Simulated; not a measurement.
SnO, response to strain

Base system: SnO (space group P4/nmm, No. 129; layered, stacked along the Cartesian z axis).

```
CELL_PARAMETERS angstrom
      3.83709     0.00000     0.00000
      0.00000     3.83709     0.00000
      0.00000     0.00000     4.75881
ATOMIC_POSITIONS crystal
  Sn 0.50000 0.00000 0.75657
  Sn 0.00000 0.50000 0.24343
  O  0.50000 0.50000 0.00000
  O  0.00000 0.00000 0.00000
```

Cartesian axes are those of the cell as printed.

Strains are applied to the cell and any free atomic positions relax.

Method: PBE-D3(BJ), PAW, cutoff 420 eV, spin-orbit coupling left out.

Candidates:
(a) uniaxial strain ε_xx = +1.20 %
(b) uniaxial strain ε_xx = +1.80 %
(c) uniaxial strain ε_xx = +2.40 %

Notes on the quantities. energy relative to the base: free energy F.

Order them by energy relative to the base, lowest first.

(a) uniaxial strain ε_xx = +1.20 % (+0.7 meV/atom), (b) uniaxial strain ε_xx = +1.80 % (+1.6 meV/atom), (c) uniaxial strain ε_xx = +2.40 % (+2.8 meV/atom)

No phonon test of stability was made. All final runs are without spin polarisation.
